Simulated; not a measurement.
Band offset of MgTe/CdTe (001) on InSb by the potential line-up, from a (001) superlattice of 6 double layers of MgTe and 6 of CdTe (both in the zinc blende type), in-plane lattice that of InSb; the cell holds Mg6Te12Cd6 (MgTe held in this type, which need not be the stable form). Offsets are the edge of CdTe less that of MgTe.

Methods: PBE (plane waves to 420 eV, PAW); HSE06 (plane waves to 420 eV, PAW). Geometries and values that name no level are of the first. Spin–orbit coupling is left out; with elements this heavy it can move edges by tenths of an eV. Its k-point mesh 5×5×1, Fermi–Dirac width 0.01 eV. HSE06 ran on meshes of its own (4×4×1, 4×4×3); its edges and gaps are taken over the mesh and over extra points off it, mostly where PBE has its edges.

| quantity (eV) | MgTe | CdTe |
|---|---|---|
| valence edge over the bulk's mean potential (HSE06) | -0.932 | -0.652 |
| conduction edge over the same (HSE06) | 2.086 | 0.743 |

In the superlattice the mean electrostatic potential energy in CdTe lies +0.263 eV against that in MgTe (PBE).

Q: Work out the offsets and the type of alignment.

A: Valence: -0.652 − (-0.932) + (+0.263) = +0.54 eV. Conduction: 0.743 − (2.086) + (+0.263) = -1.08 eV. The junction is type I (straddling).
